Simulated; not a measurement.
```yaml
crystal:
  lattice:
    - [4.05867, 0.00000, 0.00000]
    - [0.00000, 4.05867, 0.00000]
    - [0.00000, 0.00000, 4.05867]
  atoms:
    - { symbol: Sr, position: [0.00000, 0.00000, 0.00000] }
    - { symbol: Sn, position: [0.50000, 0.50000, 0.50000] }
    - { symbol: O, position: [0.00000, 0.50000, 0.50000] }
    - { symbol: O, position: [0.50000, 0.50000, 0.00000] }
    - { symbol: O, position: [0.50000, 0.00000, 0.50000] }
```

The cell was generated from a structure type, relaxed within its symmetry, and need not be the phase found at ambient conditions. The cell is fixed at its relaxed static size. Melting and transitions to other phases are not modelled.

Problem. Estimate each atom's mean-square displacement (sum over three axes) at 1000 K from path-integral sampling on the energy surface fitted in the stochastic self-consistent harmonic approximation in a 2×2×2 supercell, DFT at the PBEsol level.

Solution. Sr1 0.069 Å², Sn2 0.021 Å², O3 0.19 Å², O4 0.19 Å², O5 0.19 Å². Waves longer than the supercell are missing, so the values are low for an infinite crystal. Over all wave vectors of the supercell the softest harmonic mode is 183i cm⁻¹ at q = (0.50, 0.50, 0.50); the softest of the Hessian is 53i cm⁻¹ at q = (0.00, 0.50, 0.50) at 300 K (error 9; the run's verdict: unstable), 40i cm⁻¹ at q = (0.50, 0.50, 0.50) at 1000 K (error 3; the run's verdict: unstable).
